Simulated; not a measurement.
# Effect of uniaxial stress, 0.5 GPa compression along z on Pd

Base system: Pd in the fcc (Cu type) structure (space group Fm-3m, No. 225; a = 3.943 Å). Axes: x, y, z lie along the cube axes.

Now apply this change: uniaxial stress, 0.5 GPa compression along z, with the cell and atoms free to relax against it.

Level of theory: PBE/PAW, no spin-orbit coupling. Γ-centred 20×20×20 mesh, Fermi–Dirac width 0.05 eV.

The volume per atom stays essentially unchanged (15.32 Å³ against 15.31 Å³) and the energy hardly moves. The band gap is still zero and the strain response (xx, yy, zz) amounts to (+0.33, +0.33, −0.75) % (rough).

Final structure:

```xyz
1
Lattice="0.0000 1.9779 1.9566 1.9779 0.0000 1.9566 1.9779 1.9779 0.0000" Properties=species:S:1:pos:R:3 pbc="T T T"
Pd     0.0000     0.0000     0.0000
```

Without a gap, meshes like the base's 20×20×20 leave anisotropic stresses uncertain by several tenths of a GPa, and small strain energies with them. Stability under load was not tested beyond the relaxation. The final runs are not spin-polarised.
